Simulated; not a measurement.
**Ga2Pt in the cubic Laves (MgCu2 type) structure (space group Fd-3m, No. 227; a hypothetical phase, not in the database extracts checked)**

```cif
data_Ga16Pt8
_chemical_formula_sum 'Ga16 Pt8'
_space_group_name_H-M_alt 'Fd-3m :1'
_space_group_IT_number 227
_space_group_name_Hall 'F 4d 2 3 -1d'
_cell_length_a 7.32802
_cell_length_b 7.32802
_cell_length_c 7.32802
_cell_angle_alpha 90.000
_cell_angle_beta 90.000
_cell_angle_gamma 90.000
loop_
_atom_site_label
_atom_site_type_symbol
_atom_site_symmetry_multiplicity
_atom_site_Wyckoff_symbol
_atom_site_fract_x
_atom_site_fract_y
_atom_site_fract_z
_atom_site_occupancy
Ga1 Ga 16 c 0.12500 0.12500 0.12500 1
Pt1 Pt 8 b 0.50000 0.50000 0.50000 1
```
(The calculation used a cell of 6 atoms; values per cell refer to that cell.)

Calculations: PBE, without spin-orbit coupling. k-mesh 11×11×11 (Γ-centred); smearing 0.05 eV (Fermi–Dirac).

```json
{
 "volume_per_atom": "16.40 Å³",
 "density": "11.29 g/cm³",
 "band_gap": "zero",
 "total_energy": "-6696.211 eV/atom (σ→0; compares only within this code and set-up)"
}
```

Stability against distortions was not tested. All final runs are without spin polarisation. The density of states at the Fermi level is modest (0.58 states/eV per atom).
